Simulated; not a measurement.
A 63-atom cell of Ca vacancy in rock-salt CaO, charge −2, off equilibrium (a step of a relaxation). Computed with PBE, PAW (plane waves to 420 eV). 2×2×2 shifted k-points, no spin polarisation. The relaxation began from host sites, with small random moves.

```
63
Lattice="9.662 0.000 0.000 0.000 9.662 0.000 0.000 0.000 9.662" Properties=species:S:1:pos:R:3 pbc="T T T"
Ca     0.003     2.475     2.411
Ca     2.364     0.013     2.444
Ca     2.410     2.457    -0.044
O      0.023     0.048     2.388
O     -0.017     2.372    -0.037
O      2.384     0.039    -0.033
O      2.412     2.418     2.424
Ca     0.007     0.001     4.836
Ca    -0.025     2.446     7.202
Ca     2.389     0.032     7.204
Ca     2.408     2.413     4.836
O      0.026     0.001     7.193
O      0.000     2.425     4.830
O      2.410    -0.007     4.833
O      2.420     2.408     7.249
Ca    -0.007     4.830    -0.005
Ca    -0.035     7.295     2.408
Ca     2.410     4.833     2.422
Ca     2.406     7.235    -0.058
O     -0.001     4.822     2.417
O     -0.049     7.270     0.025
O      2.412     4.823     0.000
O      2.414     7.244     2.424
Ca    -0.008     4.834     4.828
Ca     0.048     7.282     7.237
Ca     2.416     4.823     7.244
Ca     2.417     7.245     4.840
O      0.006     4.825     7.246
O      0.002     7.242     4.824
O      2.413     4.827     4.824
O      2.414     7.247     7.238
Ca     4.838    -0.005    -0.003
Ca     4.830     2.415     2.407
Ca     7.236     0.034     2.464
Ca     7.201     2.451     0.015
O      4.831    -0.006     2.409
O      4.823     2.418     0.002
O      7.264     0.017    -0.055
O      7.245     2.419     2.407
Ca     4.838     0.004     4.835
Ca     4.839     2.419     7.244
Ca     7.276    -0.040     7.213
Ca     7.254     2.419     4.836
O      4.832     0.004     7.239
O      4.830     2.409     4.826
O      7.252    -0.008     4.832
O      7.250     2.409     7.241
Ca     4.836     4.839    -0.001
Ca     4.835     7.249     2.424
Ca     7.241     4.833     2.409
Ca     7.209     7.204    -0.018
O      4.832     4.833     2.424
O      4.830     7.255    -0.004
O      7.246     4.840     0.003
O      7.242     7.239     2.419
Ca     4.828     4.838     4.826
Ca     4.838     7.244     7.252
Ca     7.246     4.825     7.253
Ca     7.244     7.241     4.825
O      4.838     4.830     7.253
O      4.832     7.238     4.830
O      7.248     4.837     4.825
O      7.255     7.244     7.244
```

Task: Which atoms (counted from 1) feel the largest forces, and how much energy is released by the end of this relaxation?

Result: 
| atom | Fx | Fy | Fz | size (eV/Å) |
|---|---|---|---|---|
| O5 | 0.01 | 2.27 | 0.10 | 2.27 |
| Ca35 | 1.43 | -1.55 | -0.26 | 2.12 |
| O4 | -0.22 | -0.17 | 2.07 | 2.09 |
| Ca51 | 1.34 | 1.54 | 0.12 | 2.05 |
| O38 | -2.00 | -0.09 | 0.21 | 2.01 |
| O21 | 0.24 | -1.98 | -0.22 | 2.01 |
Relaxation lowers the energy by 2.58 eV.
